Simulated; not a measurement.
BeS (F-43m), PBEsol with spin-orbit coupling, rigid bands: N_v = 4.27e19 cm⁻³ at 300 K and a hole conductivity mass of 0.764 mₑ.

### Question
For 1e16 holes per cm³ at 300 K, place the Fermi level, estimate the Seebeck coefficient of a parabolic band with constant τ, and give mobility and conductivity for τ = 20 fs.

### Answer
The level lies k_BT ln(N_v/p) = 0.216 eV above the valence-band maximum. S ≈ +(k_B/e)[ln(N_v/p) + 5/2] = 936 μV/K, against 961 μV/K from the full bands (mean over directions). μ = eτ/m = 46.0 cm²/(V·s) and σ = peμ = 0.0738 S/cm. τ is assumed, not computed.

Band transport and this doping are assumed; polarons and phonon drag are left out.
